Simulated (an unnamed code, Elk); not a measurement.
An Elk input for a self-consistent single point of Mo₃Si (Pm-3n, 8 atoms in the cell) (DFT, PBE, spin-orbit coupling in second variation, all-electron FP-LAPW, Elk's shipped species files, APW+lo basis with extra local orbitals):

```
tasks
  0

xctype
  20

spinorb
  .true.

rgkmax
  7.5

gmaxvr
  14.0

nxlo
  2

lorbcnd
  .true.

rmtscf
  0.84

lmaxi
  3

nempty
  10

stype
  0

swidth
  0.00734986

scale
  9.333168357

avec
    1.0000000000    0.0000000000    0.0000000000
    0.0000000000    1.0000000000    0.0000000000
    0.0000000000    0.0000000000    1.0000000000

atoms
  2   : nspecies
  'Si.in'   : spfname
  2   : natoms; atposl, bfcmt below
  0.5000000000  0.5000000000  0.5000000000    0.0 0.0 0.0
  0.0000000000  0.0000000000  0.0000000000    0.0 0.0 0.0
  'Mo.in'   : spfname
  6   : natoms; atposl, bfcmt below
  0.2500000000  0.0000000000  0.5000000000    0.0 0.0 0.0
  0.5000000000  0.2500000000  0.0000000000    0.0 0.0 0.0
  0.5000000000  0.7500000000  0.0000000000    0.0 0.0 0.0
  0.7500000000  0.0000000000  0.5000000000    0.0 0.0 0.0
  0.0000000000  0.5000000000  0.7500000000    0.0 0.0 0.0
  0.0000000000  0.5000000000  0.2500000000    0.0 0.0 0.0

ngridk
  5 5 5
```

Translate this input to the unnamed code.

This is the input that was run; spellings and numerical settings could be chosen otherwise.

Unnamed-code input:
```yaml
crystal:
  lattice:
    - [4.938900, 0.000000, 0.000000]
    - [0.000000, 4.938900, 0.000000]
    - [0.000000, 0.000000, 4.938900]
  atoms:
    - { symbol: Si, position: [0.500000, 0.500000, 0.500000] }
    - { symbol: Si, position: [0.000000, 0.000000, 0.000000] }
    - { symbol: Mo, position: [0.250000, 0.000000, 0.500000] }
    - { symbol: Mo, position: [0.500000, 0.250000, 0.000000] }
    - { symbol: Mo, position: [0.500000, 0.750000, 0.000000] }
    - { symbol: Mo, position: [0.750000, 0.000000, 0.500000] }
    - { symbol: Mo, position: [0.000000, 0.500000, 0.750000] }
    - { symbol: Mo, position: [0.000000, 0.500000, 0.250000] }
basis:
  ecutwfc: 30.9 Ry
kpoints:
  mp_grid: { grid: [5, 5, 5] }
hamiltonian:
  xc: pbe
  pseudopotentials: { kind: paw }
magnetization:
  noncollinear: true
  spin_orbit: true
scf:
  occupations: { method: gaussian, width: 0.0147 Ry }
output:
  forces: true
  eigenvalues: true
  stress: true
```

Basis, cutoffs, solver keys and any potentials are the target program's own. This input uses DFT, PBE with spin-orbit coupling, plane waves, PAW files. The width in Ry is rounded to four decimals. Both were run: size of the net moment 0.00 μB/atom in Elk and 0.00 in the unnamed code.

On the unnamed code: the starting cell has typed, rounded lattice constants, without a prior relaxation at this level. Its lattice was rescaled by a random factor within 2.5 % of one. With a pressure of about -5 GPa the cell is away from its equilibrium volume at this level.

On Elk: the starting cell has typed, rounded lattice constants, without a prior relaxation at this level. Its lattice was rescaled by a random factor within 2.5 % of one. Values depend on the basis (sphere radii, cutoffs, local orbitals), which need not be converged.
